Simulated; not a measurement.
A structure of ZrSe2 on ZrSe2 (ZrSe2 octahedral (1T); facing atoms over hollows or bridges) off equilibrium:

```yaml
crystal:
  lattice:
    - [3.75505, 0.00000, 0.00000]
    - [-1.87752, 3.25197, 0.00000]
    - [0.00000, 0.00000, 27.62000]
  atoms:
    - { symbol: Se, position: [0.66667, 0.33333, 0.32585] }
    - { symbol: Zr, position: [0.00000, 0.00000, 0.38306] }
    - { symbol: Se, position: [0.33333, 0.66667, 0.44026] }
    - { symbol: Se, position: [0.66667, 0.66667, 0.55974] }
    - { symbol: Zr, position: [0.33333, 0.00000, 0.61694] }
    - { symbol: Se, position: [0.00000, 0.33333, 0.67415] }
```

Method: PBE+D3(BJ) (plane waves to 420 eV, PAW). Spin–orbit coupling is left out. Its k-point mesh 9×9×1, Fermi–Dirac width 0.01 eV. A dipole correction is on.

Q: What forces act on the atoms (eV/Å, in the order given)?

A: 
```csv
atom,Fx,Fy,Fz
Se1,-0.009,-0.001,-0.136
Zr2,0.000,0.002,0.047
Se3,-0.033,-0.001,0.136
Se4,0.033,-0.001,-0.136
Zr5,0.000,0.002,-0.047
Se6,0.009,-0.001,0.135
```
